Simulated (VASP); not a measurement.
Ir: transverse stress against strain

Ir (fcc, Fm-3m, 14.515 Å³/atom and stress up to 0.14 GPa in the relaxed cell, cube axes along x, y and z) under a strain ε along a cube axis (axis z), the other axes held. PBE in VASP (plane waves, PAW), 480 eV, 20×20×20 Γ-centred mesh, Methfessel-Paxton smearing 0.10 eV. Stress is positive for a compressed cell.

Here s stands for strain and y for stress xx.

```csv
strain (%),stress xx (GPa)
-1.50,3.51
-1.00,2.24
-0.50,1.03
0.00,-0.14
0.50,-1.25
1.00,-2.32
1.50,-3.35
3.00,?
```

Taking a straight line for y over the 7 complete rows: Means: s 0, y -0.040. About the means, the sum of products is -15.990 and the sum of squares of s is 7.0000; the slope is their ratio. Least squares gives y = -0.040 - 2.2843·s. Residuals (row less fit): 0.124, -0.004, -0.072, -0.100, -0.068, 0.004, 0.116; standard error 0.099 (degrees of freedom: 5). The slope gives the elastic constant C12 = about 230 GPa.

Question: Estimate the missing y (s = 3.00); what did the run itself give?

Answer: y = -0.040 - 2.2843 × 3.0 = -6.893 GPa. The calculation gives -6.23 GPa, 0.663 GPa above the prediction (6.8 % of the range of y in the table). The row lies outside the fitted rows, so this is an extrapolation. From the scatter of the fitted rows alone, a prediction at this place has a standard error of 0.154 GPa, so the miss is 4.3 times that.

A polynomial of degree 2 through the 12 other runs of the series gives -6.15 there, so most of the miss is curvature that the fit leaves out. In a metal these values are sensitive to mesh and smearing; energies are taken to zero smearing, stresses follow the free energy. The runs aren't spin-polarised. Spin-orbit coupling is left out, which can shift these values for the heavy elements here. Rows are the converged runs of the series near zero and its far end; series whose fitted rows scatter by over a few per cent of the range, as at a crossing or softening among them, aren't shown in this form, nor equations of state whose B0' disagrees with the runs' pressures. Most that stay on the fit to the last digits aren't either.
